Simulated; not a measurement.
**How the band gap of GaAlAs2 (R3m, No. 160, 4 atoms in the cell; start mp-1228891) moves with the method**

No measured value is used here.

```csv
level (code),value (eV)
dielectric-dependent PBEsol hybrid,1.28 (direct)
HSE06,1.73 (direct)
PBE0,2.31 (direct)
r²SCAN0,…
```

Problem. Complete the blanks.

Solution. 
- r²SCAN0, value (eV): 2.57 (direct)

Computed values are for a static lattice. Spin–orbit coupling is included only where a level's name says +SOC; with heavier elements it mostly lowers gaps and can invert bands.  The dielectric-dependent PBEsol hybrid took an exact-exchange fraction of 0.086 (1/ε∞ as computed). Values are at the PBEsol cell. Cutoffs differ between the levels. The program's density-functional and Hartree–Fock values are scalar-relativistic unless marked +SOC, with PAW data made under PBE.

A start named mp-… is a Materials Project structure, which need not be a measured phase.
